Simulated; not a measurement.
## A computed series for ZrN: response to strain

Consider ZrN in the rock salt structure (space group Fm-3m, No. 225; relaxed with 0.1 eV smearing).

```xyz
2
Lattice="0.0000 2.2978 2.2978 2.2978 0.0000 2.2978 2.2978 2.2978 0.0000" Properties=species:S:1:pos:R:3 pbc="T T T"
N      0.0000     0.0000     0.0000
Zr     2.2978     2.2978     2.2978
```

Cartesian axes are those of the cell as printed.

Strains are applied to the cell and any free atomic positions relax.

The values are results of PBE, PAW, 420 eV (no spin-orbit coupling), earlier PAW set, not measurements.

Candidates:
(a) isotropic strain +1.47 %
(b) strain tensor (xx, yy, zz, yz, xz, xy) = (−0.52, +0.13, +2.65, +0.27, +1.48, +0.25) %
(c) strain tensor (xx, yy, zz, yz, xz, xy) = (−1.16, +0.10, −1.36, +0.56, +1.10, +1.49) %

Notes on the quantities. energy relative to the base: free energy F.

Question: Order them by energy relative to the base, lowest first.

Answer: (c) strain tensor (xx, yy, zz, yz, xz, xy) = (−1.16, +0.10, −1.36, +0.56, +1.10, +1.49) % (+15 meV/atom), (b) strain tensor (xx, yy, zz, yz, xz, xy) = (−0.52, +0.13, +2.65, +0.27, +1.48, +0.25) % (+16 meV/atom), (a) isotropic strain +1.47 % (+17 meV/atom)

No phonon test of stability was made. The final runs are not spin-polarised. An odd electron count without spin: ZrN.
